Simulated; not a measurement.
# WS2 (1×1) on BP-ML (1×1), started at antiparallel, no shift (WS2 trigonal-prismatic (1H); BP-ML is planar boron phosphide; facing S atop B, held by symmetry; BP-ML a predicted or substrate-bound sheet, here free; layers strained to one cell)

Values marked by level come from PBE+D3(BJ) (plane waves to 420 eV, PAW); PBE+D3(BJ) with spin-orbit coupling (plane waves to 420 eV, PAW); HSE06 (plane waves to 420 eV, PAW). Geometries and values that name no level are of the first. Values not marked SOC have no spin–orbit coupling. Its k-point mesh 12×12×1, Fermi–Dirac width 0.01 eV. HSE06 ran on meshes of its own (9×9×1); its edges and gaps are taken over the mesh and over extra points off it, mostly where PBE has its edges. A dipole correction is on.

| Item | Result |
|---|---|
| gap between facing atomic planes | 3.38 Å |
| step of the vacuum level across the stack (top less bottom) | +0.07 eV |
| in-plane strain of WS2 against the same sheet relaxed alone | +1.5 % |
| interaction energy of the frozen layers | -22.3 meV/Å² |
| interaction energy without the D3 term at this geometry | +4.7 meV/Å² |
| PBE gap over the mesh and listed points off it | 0.93 eV, direct |
| valence and conduction edges under the vacuum level of the lower face | 5.18 and 4.25 eV |
| HSE06 gap at the same geometry | 1.40 eV |
| PBE+SOC gap at the same geometry | 0.93 eV |
| valence and conduction offsets, upper less lower, from the shift of the potential inside the sheets | -0.47 and +0.30 eV |
| pair of offsets from the separate layers' vacuum levels | -0.59 and +0.18 eV |
| alignment | type I (straddling) |

```
CELL_PARAMETERS angstrom
      3.20577     0.00000     0.00000
     -1.60289     2.77628     0.00000
      0.00000     0.00000    24.49000
ATOMIC_POSITIONS crystal
  B  0.33333 0.66667 0.36710
  P  0.66667 0.33333 0.36702
  S  0.33333 0.66667 0.50502
  W  0.66667 0.33333 0.56867
  S  0.33333 0.66667 0.63238
```
